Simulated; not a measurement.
Worked example: self-consistent single point of PdIn (P1, 2 atoms in the cell) in the unnamed code.

Method of the run: PBE, PAW files (plane waves; the unnamed code).

The change in words: atoms moved at random. Reference geometry:
```yaml
crystal:
  lattice:
    - [3.25000, 0.00000, 0.00000]
    - [0.00000, 3.25000, 0.00000]
    - [0.00000, 0.00000, 3.25000]
  atoms:
    - { symbol: In, position: [0.50000, 0.50000, 0.50000] }
    - { symbol: Pd, position: [0.00000, 0.00000, 0.00000] }
```

Reference input (self-consistent single point, DFT, PBE, plane waves, PAW files): basis.ecutwfc = 30.9 Ry; kpoints.mp_grid.grid = 8 8 8; hamiltonian.xc = pbe; hamiltonian.pseudopotentials = {kind: paw} (an earlier, softer set of the program's PAW files); scf.occupations.method = fermi_dirac; scf.occupations.width = 0.0073 Ry. This run's input differs from it in these lines:

Unnamed-code input:
```diff
@@ -6,4 +6,4 @@
   atoms:
-    - { symbol: In, position: [0.500000, 0.500000, 0.500000] }
-    - { symbol: Pd, position: [0.000000, 0.000000, 0.000000] }
+    - { symbol: In, position: [0.508550, 0.505169, 0.501400] }
+    - { symbol: Pd, position: [-0.008550, -0.005169, -0.001400] }
 basis:
```

Log, with long lists cut:

```
SCF iter   1: F=—  HF=-12575.041002 eV  |F-HF|=—  |Δ(HF+E_count)|=         —  Δρ=1.95e-1  dr2=1.82e1  ethr=3.10e-3  ⟨swp⟩=5.5  Hψ=23940  notcnv=0
all-band conjugate gradients solve this SCF's bands
preconditioner: auto → none
SCF iter   2: F=—  HF=-12573.287708 eV  |F-HF|=—  |Δ(HF+E_count)|=    1.75e0  Δρ=1.24e-1  dr2=8.08e0  ethr=3.10e-3  ⟨swp⟩=2.0  Hψ=9554  notcnv=0
   [... lines left out ...]
SCF iter   5: F=—  HF=-12571.767330 eV  |F-HF|=—  |Δ(HF+E_count)|=   1.34e-4  Δρ=1.39e-3  dr2=7.04e-4  ethr=4.85e-6  ⟨swp⟩=2.0  Hψ=8183  notcnv=0  defer=12
SCF iter   6: F=—  HF=-12571.767083 eV  |F-HF|=—  |Δ(HF+E_count)|=   2.47e-4  Δρ=1.96e-4  dr2=2.31e-5  ethr=2.27e-6  ⟨swp⟩=2.0  Hψ=6756  notcnv=0  defer=12
SCF iter   7: F=—  HF=-12571.767084 eV  |F-HF|=—  |Δ(HF+E_count)|=   1.29e-6  Δρ=2.05e-5  dr2=1.30e-7  ethr=7.46e-8  ⟨swp⟩=2.0  Hψ=6460  notcnv=0  defer=12
SCF iter   8: F=-12571.767084 eV  HF=-12571.767084 eV  |F-HF|=4.68e-8  |Δ(HF+E_count)|=   3.82e-8  Δρ=1.01e-5  dr2=5.67e-8  ethr=3.23e-10  ⟨swp⟩=5.4  Hψ=22079  notcnv=0
SCF 1 converged in 8 iterations: F = -12571.767084 eV  dr2 = 5.67e-8
Free energy (F): -12571.767084 eV
Internal energy: -12571.742304 eV  (E = F + TS)
E sigma→0 (E₀):  -12571.754694 eV
Entropy (-TS):   -0.024780 eV (-12.390 meV/atom)
Fermi energy:    17.130816 eV
--- Forces (eV/Å), atoms counted from 1 ---
  atom   1  In    -0.26027766    -0.15876739    -0.04320876
  atom   2  Pd     0.26008456     0.15864704     0.04317557
--- Stress (GPa, compression-positive) ---
        6.643121       0.198488       0.053997
        0.198488       6.731584       0.032913
        0.053997       0.032913       6.779430
  P = ⅓ Tr σ = 6.7180 GPa (67.180 kbar)
  The stress holds the Pulay correction. Without it, at fixed plane waves, as pw.x and ABINIT print it: P = 6.6648 GPa
```

The run converged in 8 iterations. Against the reference run the free energy goes up by 5.0 meV/atom, the pressure goes from 6.49 to 6.72 GPa and the largest force goes from 0.000 to 0.308 eV/Å.

The starting cell has typed, rounded lattice constants, without a prior relaxation at this level. For this run, on top of that: atoms moved at random. Spin polarisation is off. With a pressure of about 7 GPa the cell is away from its equilibrium volume at this level. The unnamed code's pressure includes its estimate of the finite-basis (Pulay) stress.
